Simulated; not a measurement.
The reference is TiAl (space group P4/mmm, No. 123; a = 2.8239 Å, c = 4.0746 Å; relaxed with 0.1 eV smearing). Axes: x, y, z lie along a, b, c of the conventional cell.

The values are results of DFT with PBE, PAW potentials and a 420 eV plane-wave cutoff, spin-orbit coupling left out, earlier PAW set, not measurements.

For the base:

The shortest interatomic distance is 2.824 Å.

Modification: a pure shear with ε_xz = ε_zx = -0.0360, atoms relaxed at fixed cell.

### Question
What does the calculation give for the energy relative to the base after the change?

### Answer
The energy goes up by 29 meV/atom.

### Question
Estimate the effect on the stress.

### Answer
The stress (xx, yy, zz, yz, xz, xy; compression positive) is (0.6, 0.7, 0.9, 0.0, 7.9, 0.0) GPa.

### Question
What does the calculation give for the shortest interatomic distance after the change?

### Answer
The shortest interatomic distance decreases by 0.043 Å, from 2.824 Å to 2.781 Å.

The cells carry an imposed strain or load. No phonon test of stability was made. The final runs are not spin-polarised.
